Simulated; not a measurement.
Ga on the B site in zinc-blende BP

All values below come from PBE, PAW (plane waves to 420 eV). Set-up: 64-site cell; 2×2×2 shifted k-points; start: the B site; energies good to tenths of an eV.

Neighbours after relaxation, in Å: of the Ga atom: P 2.20, P 2.20, P 2.20, P 2.20.

Formation energies E_f are those of the neutral cell. Chemical conditions: B-rich (Δμ(B) = -0.24 eV, Δμ(Ga) = -0.25 eV, bounded by B12P2 (R-3m, also written B6P), zinc-blende GaP; only phases computed here count, gases as isolated molecules at 0 K); P-rich (Δμ(B) = -0.86 eV, Δμ(Ga) = -0.86 eV, bounded by zinc-blende GaP; only phases computed here count, gases as isolated molecules at 0 K). Reference phases: B: alpha boron, Ga: alpha gallium.

```
charge         moment (μB)  largest move off a lattice site (Å)  E_f, B-rich (eV)  E_f, P-rich (eV)
------  ------------------  -----------------------------------  ----------------  ----------------
0       not spin-polarised                                 0.23              2.10              2.10
```
